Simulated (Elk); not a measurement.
## Worked example: self-consistent single point of Tc (P-1, 2 atoms in the cell) in Elk

Method of the run: Elk with PBE, all-electron FP-LAPW, Elk's shipped species files, APW+lo basis with extra local orbitals.

Input as run:

```
tasks
  0

xctype
  20

tforce
  .true.

rgkmax
  8.0

gmaxvr
  18.0

lmaxapw
  10

lmaxo
  8

nxlo
  2

lorbcnd
  .true.

lradstp
  2

nrmtscf
  2.0

rmtscf
  0.92

lmaxi
  4

swidth
  0.00367493

maxscl
  100

avec
    5.1713869369   -0.0000000508    0.0000000000
   -2.5856934245    4.4785524855    0.0000000000
    0.0000000000    0.0000000000    8.3051573451

atoms
  1
  'Tc.in'
  2
  0.3316820000  0.6654890000  0.2524870000    0.0 0.0 0.0
  0.6683180000  0.3345110000  0.7475130000    0.0 0.0 0.0

ngridk
  10 10 6
```

Output (repeated stretches shortened):

```
│ Elk code version 10.2.4 │

All units are atomic (Hartree, Bohr, etc.)

│ Ground-state run starting from atomic densities │

Lattice vectors :
   5.171386937     -0.5080000000E-07   0.000000000
  -2.585693425       4.478552485       0.000000000
   0.000000000       0.000000000       8.305157345

Unit cell volume      :    192.3501656
Brillouin zone volume :    1.289576293

Muffin-tin inner radius fraction :   0.1000000000E-01

Nuclei treated as point charges

Species :    1 (Tc)
 parameters loaded from : Tc.in
 name : technetium
 nuclear charge    :   -43.00000000
 electronic charge :    43.00000000
 atomic mass :    178643.0715
 muffin-tin radius :    2.392000000
 number of radial points in muffin-tin :   1199
 atomic positions (lattice), magnetic fields (Cartesian) :
   1 :   0.33168200  0.16548900  0.25248700    0.00000000  0.00000000  0.00000000
   2 :  -0.33168200 -0.16548900 -0.25248700    0.00000000  0.00000000  0.00000000

Total number of atoms per unit cell :    2

Spin treatment :
 spin-unpolarised

Number of Bravais lattice symmetries :   24
Number of crystal symmetries         :    2
Crystal has inversion symmetry
Real symmetric eigensolver will be used

k-point grid :     10    10     6
k-point offset :    0.000000000       0.000000000       0.000000000
k-point set is reduced with full crystal symmetry group
Total number of k-points :      304

Muffin-tin radius times maximum |G+k| :    8.000000000
 using average radius
Maximum |G+k| for APW functions       :    3.344481605
Maximum (1/2)|G+k|²                   :    5.592778604
Maximum |G| for potential and density :    18.00000000
 potential will be trimmed for |G| > 2 gkmax
Constant for pseudocharge density :   11
Radial integration step length :    2

G-vector grid sizes :     30    30    48
Number of G-vectors :    18869

Maximum angular momentum used for
 APW functions                      :   10
 outer part of muffin-tin           :    8
 inner part of muffin-tin           :    4

Total nuclear charge    :   -86.00000000
Total core charge       :    56.00000000
Total valence charge    :    30.00000000
Total excess charge     :    0.000000000
Total electronic charge :    86.00000000

Effective Wigner radius, rₛ :   0.8112757626

Number of empty states         :    8
Total number of valence states :   23
Total number of core states    :   56

Conduction state local-orbitals added automatically
Total number of local-orbitals :  230

Exchange-correlation functional :     20     0     0
 Perdew-Burke-Ernzerhof, Phys. Rev. Lett. 77, 3865 (1996)
 gradient requirement :    1
 generalised gradient approximation (GGA)

Smearing type :    3
 Fermi-Dirac
Smearing width :   0.3674930000E-02
Effective electronic temperature (K) :    1160.451112

Mixing type :    3
 Broyden mixing, J. Phys. A: Math. Gen. 17, L317 (1984)

Kohn-Sham potential initialised from atomic data

│ Self-consistent loop started │
│ Loop number : 1 │
 total energy                :     -8571.94932619
│ Loop number : 2 │
 total energy                :     -8572.22422844
RMS change in Kohn-Sham potential (target) :   0.9873731192E-01 (  0.1000000000E-05)
Absolute change in total energy (target)   :   0.2749022492     (  0.1000000000E-03)
│ Loop number : 3 │
 total energy                :     -8572.48669602
RMS change in Kohn-Sham potential (target) :   0.9564844015E-01 (  0.1000000000E-05)
Absolute change in total energy (target)   :   0.3311931484     (  0.1000000000E-03)
│ Loop number : 4 │
 total energy                :     -8572.56576734
RMS change in Kohn-Sham potential (target) :   0.9064002739E-01 (  0.1000000000E-05)
Absolute change in total energy (target)   :   0.1618695998     (  0.1000000000E-03)
│ Loop number : 5 │
 total energy                :     -8573.03027762
RMS change in Kohn-Sham potential (target) :   0.4473746230E-01 (  0.1000000000E-05)
Absolute change in total energy (target)   :   0.5049776816     (  0.1000000000E-03)
│ Loop number : 6 │
 total energy                :     -8573.34141880
RMS change in Kohn-Sham potential (target) :   0.1459177548E-01 (  0.1000000000E-05)
Absolute change in total energy (target)   :   0.4373855993     (  0.1000000000E-03)
│ Loop number : 7 │
 total energy                :     -8573.46092460
RMS change in Kohn-Sham potential (target) :   0.3743201327E-03 (  0.1000000000E-05)
Absolute change in total energy (target)   :   0.2288522037     (  0.1000000000E-03)
│ Loop number : 8 │
 total energy                :     -8573.37720793
RMS change in Kohn-Sham potential (target) :   0.4789564302E-03 (  0.1000000000E-05)
Absolute change in total energy (target)   :   0.2650362385E-01 (  0.1000000000E-03)
│ Loop number : 9 │
 total energy                :     -8573.36601480
RMS change in Kohn-Sham potential (target) :   0.4730113752E-03 (  0.1000000000E-05)
Absolute change in total energy (target)   :   0.1781903006E-01 (  0.1000000000E-03)
│ Loop number : 10 │
 total energy                :     -8573.37078390
RMS change in Kohn-Sham potential (target) :   0.2260359540E-03 (  0.1000000000E-05)
Absolute change in total energy (target)   :   0.3143450649E-03 (  0.1000000000E-03)
│ Loop number : 11 │
 total energy                :     -8573.38003845
RMS change in Kohn-Sham potential (target) :   0.2558650443E-04 (  0.1000000000E-05)
Absolute change in total energy (target)   :   0.9333127609E-02 (  0.1000000000E-03)
│ Loop number : 12 │
 total energy                :     -8573.38070924
RMS change in Kohn-Sham potential (target) :   0.5296087981E-05 (  0.1000000000E-05)
Absolute change in total energy (target)   :   0.3004077946E-02 (  0.1000000000E-03)
│ Loop number : 13 │
 total energy                :     -8573.38084010
RMS change in Kohn-Sham potential (target) :   0.2556426643E-05 (  0.1000000000E-05)
Absolute change in total energy (target)   :   0.8818755887E-03 (  0.1000000000E-03)
│ Loop number : 14 │
 total energy                :     -8573.38096180
RMS change in Kohn-Sham potential (target) :   0.1906292323E-06 (  0.1000000000E-05)
Absolute change in total energy (target)   :   0.3421693873E-03 (  0.1000000000E-03)
│ Loop number : 15 │
 total energy                :     -8573.38097215
RMS change in Kohn-Sham potential (target) :   0.6441883406E-07 (  0.1000000000E-05)
Absolute change in total energy (target)   :   0.9589938236E-04 (  0.1000000000E-03)
Convergence targets achieved

│ Loop number : 16 │

Energies :
 Fermi                       :     0.521925082741
 sum of eigenvalues          :     -5091.36342514
 electron kinetic            :      8903.88362814
 core electron kinetic       :      8678.71947728
 Coulomb                     :     -17219.5446394
 Coulomb potential           :     -13659.2838310
 nuclear-nuclear             :     -918.964236584
 electron-nuclear            :     -18941.8769747
 Hartree                     :      2641.29657184
 Madelung                    :     -10389.9027239
 xc potential                :     -335.963222283
 exchange                    :     -253.171700153
 correlation                 :     -4.54566161675
 electron entropic           :    -0.260158289747E-02
 total energy                :     -8573.38097463

Density of states at Fermi energy :    58.14759316
 (states/Hartree/unit cell)

Estimated indirect band gap :   0.4736788065E-03
 from k-point     61 to k-point     26
Estimated direct band gap   :   0.4604300865E-02
 at k-point    280

Charges :
 core                        :    56.00000000
 valence                     :    30.00000000
 interstitial                :    3.571241589
 muffin-tins (core leakage)
  species :    1 (Tc)
   atom    1                 :    41.21437921     (  0.5903655271E-06)
   atom    2                 :    41.21437921     (  0.5903655271E-06)
 total in muffin-tins        :    82.42875841
 total calculated charge     :    85.99998023
 total charge                :    86.00000000
 error                       :   0.1977134291E-04

│ Self-consistent loop stopped │

Forces :
 species :    1 (Tc)
  atom :    1
   Hellmann-Feynman          :     0.00342194    0.00327164   -0.04528799
   IBS                       :    -0.00304902   -0.00291877    0.04489547
   total force               :     0.00037292    0.00035287   -0.00039252
   total magnitude           :     0.00064627
  atom :    2
   Hellmann-Feynman          :    -0.00342194   -0.00327164    0.04528799
   IBS                       :     0.00304902    0.00291877   -0.04489547
   total force               :    -0.00037292   -0.00035287    0.00039252
   total magnitude           :     0.00064627
```

The run converged in 16 iterations. The count includes the last loop, which Elk runs after its targets are met.

The starting cell comes from a database of computed structures (which also holds hypothetical and non-ambient phases and stackings), without a prior relaxation at this level. Its atoms were displaced at random from the sites of space group no. 194. Spin polarisation is off. Values depend on the basis (sphere radii, cutoffs, local orbitals), which need not be converged. The log's line on a gap gives a spacing of levels on this mesh, which the program prints for metals too.

Cost on one core of a shared machine: roughly 3 min.
